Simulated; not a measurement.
A working input for ZnS (F-43m, 2 atoms in the cell) (DFT, PBE, plane waves, PAW files):

Input:
```yaml
crystal:
  lattice:
    - [0.00000000, 2.63631000, 2.63631000]
    - [2.63631000, 0.00000000, 2.63631000]
    - [2.63631000, 2.63631000, 0.00000000]
  atoms:
    - { symbol: Zn, position: [0.00000000, 0.00000000, 0.00000000] }
    - { symbol: S, position: [0.25000000, 0.25000000, 0.25000000] }
basis:
  ecutwfc: 420.0 eV
kpoints:
  mp_grid:
    grid: [11, 11, 11]
hamiltonian:
  xc: pbe
  pseudopotentials:
    paw: { folder: ./paw }
    kind: paw
scf:
  occupations:
    method: fermi_dirac
    width: 0.02 eV
output:
  forces: true
  eigenvalues: true
  stress: true
```

The run converged in 8 iterations: free energy E − TS (on the zero of these files) -4222.6493 eV; top of the valence band (on the code's own zero) 6.77 eV; gap on the k-point mesh 2.43 eV; pressure 8.24 GPa. Each of these slips is then made, one at a time:

(1)
```diff
-  xc: pbe
+  xc: PBE96
```

(2)
```diff
+  max_iter: 40
+  convergence:
+    dr2_threshold: 1.0e-22 eV
```

Question: Predict the outcome of each change.

Answer: 
(1) A value that the program does not know. The program stopped before any SCF iteration.
```
Error: YAML parse error: error: line 15 column 7: hamiltonian.xc: unknown variant `PBE96`, expected one of `lda`, `lda-pw`, `pw92`, `pbe`, `pbesol`, `rpbe`, `revpbe`, `blyp`, `pbe0`, `revpbe0`, `b3lyp`, `b3lyp5`, `hse06`, `wpbeh`, `hiss`, `lc_wpbe`, `cam_b3lyp`, `hf`, `r2scan`, `r2scanh`, `r2scan0`, `r2scan50`
  --> <input>:15:7
   |
13  [...]
```

(2) A threshold far tighter than needed, beside a limit on iterations. The run converged in 19 iterations, and against the sound input the free energy hardly moves (within 1 meV/atom), the pressure stays at 8.24 GPa and the gap on the mesh stays at 2.430 eV. It cost iterations: the sound input took 8.

The starting cell comes from a database of computed structures (which also holds hypothetical and non-ambient phases and stackings), without a prior relaxation at this level. Its lattice was rescaled by a random factor within 2.5 % of one. In the base run, with a pressure of about 8 GPa the cell is away from its equilibrium volume at this level. The program's pressure includes its estimate of the finite-basis (Pulay) stress.

Left out of this page: 1 run of the series held back from this collection; 3 runs of the series outside the window shown, repeating another row's setting, or not comparable.
